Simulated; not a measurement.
**F on the (111) surface of silicon (2x2 Si adatom at T4; a constructed slab, bottom: 4 H on 4 bottom sites), one in a cell of 52 Å², started at the site 'bridge Si-Si (span 4.5 Å)'**

The numbers are results of r2SCAN, at the PBE geometry and the start's symmetry (plane waves to 500 eV, PAW), not measurements.

Slab: 38 atoms, 12.9 Å thick at the start with caps and adatoms under the adsorbate (thin: gaps and levels are the slab's own); k 3x3x1, smearing 0.01 eV, dipole-corrected; single point; on the structure that PBE left under its start's symmetry; spin-polarised, ending with about 1.0 μB a cell; orders that need a larger cell were not tried, no spin-orbit, no U, no dispersion correction. The program's check for a lower electronic state was not made. At the end it is bonded to Si. In PBE this state lies 0.09 eV over the lowest of the starts that converged ('top Si #2').

| Item | Value |
|---|---|
| adsorption energy against ½ F2(g) at the same level | -4.71 eV |
| gap of the slab on its k-mesh | 0.65 eV |
| highest filled level below the top vacuum level | 5.45 eV |
| change of the step from the bottom to the top vacuum level, against the clean slab | 0.32 eV |
| height of the binding atom over the mean of the host atoms within 0.3 Å of the top one | 1.620 Å |
| magnetic moment of the cell | 1.00 μB |
| nearest host atoms of the binding atom | Si at 1.62 Å, Si at 3.65 Å, Si at 3.65 Å |
| caution | the clean host was not checked against rearrangement in a larger or rattled cell |
| note | in the relaxation the adsorbate left its starting site by 2.2 Å |
| cost | around 12 core-minutes (rough) |

A negative adsorption energy means that the adsorbate is more stable on the surface than in its reference.
